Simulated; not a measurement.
**How the cohesive energy of cubic perovskite CsPbCl3 (cubic high-temperature phase) moves with the method**

No measured value is used here.

```tsv
level (code)	value (eV/atom)	cell (Å³/atom)
LDA	?	33.65
PBE	3.16	37.74
PBEsol	3.34	35.48
r²SCAN	?	36.52
HSE06	3.10	37.16
PBE0	3.10	37.14
```

Task: Some entries are withheld; supply them.

Result: 
- LDA, value (eV/atom): 3.64
- r²SCAN, value (eV/atom): 3.25

Density-functional levels without +SOC have no spin–orbit coupling, which shifts binding energies of heavy elements. LDA, PBE, PBEsol, r²SCAN, HSE06, PBE0: the relaxation could not lower the start's symmetry, so the cell can be a saddle point above a distorted one. Each level is taken at its own relaxed cell. Cutoffs and k meshes differ between the levels. The program's density-functional and Hartree–Fock values are scalar-relativistic unless marked +SOC, with PAW data made under PBE.
